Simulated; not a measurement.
# SiO2 (model structure, from the alpha quartz type, P3₁21, No. 152): properties by level of theory

```json
[
 {"level (code)": "PBE", "equilibrium lattice constant a (Å)": "?", "c axis length (Å)": "?"},
 {"level (code)": "PBEsol", "equilibrium lattice constant a (Å)": "4.951", "c axis length (Å)": "5.440"},
 {"level (code)": "PBE-D3(BJ)", "equilibrium lattice constant a (Å)": "4.918", "c axis length (Å)": "?"}
]
```

Task: What belongs in the gaps?

Result: 
- PBE, equilibrium lattice constant a (Å): 5.023
- PBE, c axis length (Å): 5.511
- PBE-D3(BJ), c axis length (Å): 5.423

The program's density-functional and Hartree–Fock values are scalar-relativistic unless marked +SOC, with PAW data made under PBE.

The computed numbers hold no vibrational or temperature effects.

A model structure was made by putting elements into a prototype or built by hand; it is no filed structure, need not be a known phase, and can be a saddle point held by its symmetry.
